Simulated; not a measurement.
This concerns the formation energy of the neutral N_C + V_Si in SiC (4H, P6₃mc). Reaction: 36 SiC (4H) + 1/2 N2 (gas) → cell A + Si (diamond) + C (graphite).

Cell A: a supercell of 72 sites of SiC (4H, P6₃mc) with one empty Si site amid 3 C and the N; N on a C site (3 Si at 1.78 Å); the closest two of these centres are 2.1 Å apart; an odd number of electrons; spin state with PBE: moments up on 1 and down on 2 atoms, net moment 0.3 μB a cell, k-point mesh 3×3×2.
```
CELL_PARAMETERS angstrom
      9.21709     0.00000     0.00000
     -4.60854     7.98223     0.00000
      0.00000     0.00000    10.05760
ATOMIC_POSITIONS crystal
  Si 0.99961 0.00035 0.00032
  Si 0.99984 0.00015 0.50085
  Si 0.22572 0.11340 0.74958
  Si 0.11019 0.22203 0.25124
  C  0.99978 0.00007 0.81248
  C  0.99973 0.99984 0.31385
  C  0.22447 0.11326 0.56201
  C  0.10946 0.22167 0.06385
  Si 0.99961 0.33314 0.00030
  Si 0.99983 0.33356 0.50085
  Si 0.22570 0.44620 0.74957
  Si 0.11063 0.55550 0.25019
  C  0.99980 0.33361 0.81247
  C  0.99973 0.33377 0.31385
  C  0.22448 0.44510 0.56200
  C  0.11060 0.55550 0.06216
  Si 0.99945 0.66668 0.00048
  Si 0.99992 0.66689 0.49962
  Si 0.22184 0.77786 0.75020
  Si 0.11064 0.88904 0.25021
  C  0.00033 0.66711 0.81308
  C  0.99977 0.66683 0.31262
  C  0.22184 0.77787 0.56213
  C  0.11060 0.88897 0.06219
  Si 0.33297 0.00023 0.00044
  Si 0.33271 0.99990 0.49973
  Si 0.55250 0.11161 0.74914
  Si 0.44388 0.22230 0.25053
  C  0.33244 0.99925 0.81307
  C  0.33279 0.99983 0.31270
  C  0.55458 0.11326 0.56186
  C  0.44363 0.22189 0.06303
  Si 0.33376 0.33381 0.00076
  Si 0.33856 0.33623 0.50048
  Si 0.44389 0.55547 0.25055
  C  0.31533 0.32462 0.81905
  C  0.33222 0.33305 0.31296
  N  0.55551 0.44470 0.54254
  C  0.44364 0.55562 0.06302
  Si 0.33300 0.66664 0.00045
  Si 0.33270 0.66671 0.49970
  Si 0.55249 0.77481 0.74913
  Si 0.44409 0.88900 0.25022
  C  0.33246 0.66708 0.81307
  C  0.33278 0.66684 0.31267
  C  0.55458 0.77520 0.56186
  C  0.44411 0.88900 0.06220
  Si 0.66638 0.00012 0.00033
  Si 0.66621 0.00006 0.50080
  Si 0.88875 0.11132 0.75012
  Si 0.77762 0.22205 0.25127
  C  0.66635 0.00013 0.81247
  C  0.66587 0.99988 0.31380
  C  0.88851 0.11120 0.56235
  C  0.77797 0.22164 0.06356
  Si 0.66536 0.33388 0.00214
  Si 0.66368 0.33618 0.50012
  Si 0.88825 0.44699 0.74913
  Si 0.77730 0.55560 0.25062
  C  0.67684 0.32288 0.81995
  C  0.66655 0.33300 0.31274
  C  0.88653 0.44515 0.56186
  C  0.77764 0.55577 0.06300
  Si 0.66539 0.66539 0.00217
  Si 0.66366 0.66134 0.50013
  Si 0.88831 0.77518 0.74913
  Si 0.77763 0.88949 0.25129
  C  0.67691 0.68797 0.81998
  C  0.66657 0.66746 0.31274
  C  0.88652 0.77527 0.56188
  C  0.77798 0.89022 0.06357
```

Reference: Si (diamond, Fd-3m), 2 atoms in the cell, k-point mesh 10×10×10 on the run's own vectors. Conventional cell: a = b = c = 5.421 Å, α = β = γ = 90.00°.

Reference: C (graphite, P6₃/mmc), 4 atoms in the cell, k-point mesh 18×18×6 on the run's own vectors. Conventional cell: a = b = 2.4650 Å, c = 6.7419 Å, α = β = 90.00°, γ = 120.00°.

Reference: SiC (4H, P6₃mc), 72 atoms in the cell, the relaxed perfect crystal repeated, atoms not moved again, k-point mesh 3×3×2 on the run's own vectors.

Reference: an isolated N2 molecule (singlet) in a box of 11 × 11 × 13 Å.

Computed with an electronic-structure code (plane waves, PAW), the program's default PAW set, cutoff 420 eV. The structures are at rest with PBE+D3(BJ), within the held lattices; other levels are single points on them. Neutral cells; Fermi-Dirac smearing of at most 0.05 eV in the solids, energies taken to zero width. The lattices are those relaxed with PBE+D3(BJ), so at other levels the solids can be strained, which adds to the spread. Larger cells are relaxed from a start prepared with the learned potential CHGNet, on a coarser mesh till forces fall under 0.03 eV/Å, which some starts already meet. A dispersion term (D3(BJ), or D4 for r2SCAN) was computed beside these levels and is taken off wherever the name lacks it. The PAW files were made for PBE and serve at the other functionals too. Space groups of crystals are read within 0.01 Å. No zero-point or thermal terms. No structure search was made; lower ones may exist. Spin states are those reached from the starting moments, not proven ground states. No correction for cell size. With PBE, A is metallic or holds partly filled levels, with a net moment of 0.3 μB. An isolated neutral centre with an odd number of electrons would hold a whole, odd number of unpaired spins, so the value is for this fractional state of the small cell, not for the isolated doublet. Mesh and cell size may move defect energies by 0.1 eV or more. The value holds for the reservoirs listed; other chemical potentials shift it.

### Question
What value does PBE+D3(BJ) give?

### Answer
4.80 eV, for 36 SiC (4H) + 1/2 N2 (gas) → cell A + Si (diamond) + C (graphite).

The program is a first-principles code.
